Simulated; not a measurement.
MgH2 (rutile type), cell Mg24H48, at 300 K and a fixed volume of 10.28 Å³/atom (total pressure 1.0 GPa in the classical run, on this k-sampling), with masses H 2.014 u (other elements natural). All values below come from PBE (plane waves, PAW). k-points: Γ only. The nuclei were sampled twice by Langevin dynamics: as classical particles (1.8 ps), and as quantum particles by path-integral MD with a ring of 8 beads (0.5 ps). The classical run's thermal shifts were scaled from its mean of 297 K to the target. k_BT = 25.9 meV.

| quantity | classical nuclei | quantum nuclei |
|---|---|---|
| kinetic energy of the nuclei (meV/atom) | 39 | … |
| potential energy above the static lattice (meV/atom) | … | 62 ± 1 |
| pressure above the static lattice's (GPa) | 0.88 ± 0.02 | 1.57 ± 0.03 |
| U_iso of H (mean-square displacement along one axis) | … | 0.018 Å² |
| H-Mg bond: mean and spread (Å) | … | 1.970, 0.121 |
| shift of the gap at the cell's Γ point from the static lattice (meV) | -650 | … |

Task: Fill in the missing entries.

Result: 
- kinetic energy of the nuclei (meV/atom), quantum nuclei: 61
- potential energy above the static lattice (meV/atom), classical nuclei: 39 ± 1
- U_iso of H (mean-square displacement along one axis), classical nuclei: 0.013 Å²
- H-Mg bond: mean and spread (Å), classical nuclei: 1.967, 0.094
- shift of the gap at the cell's Γ point from the static lattice (meV), quantum nuclei: -860
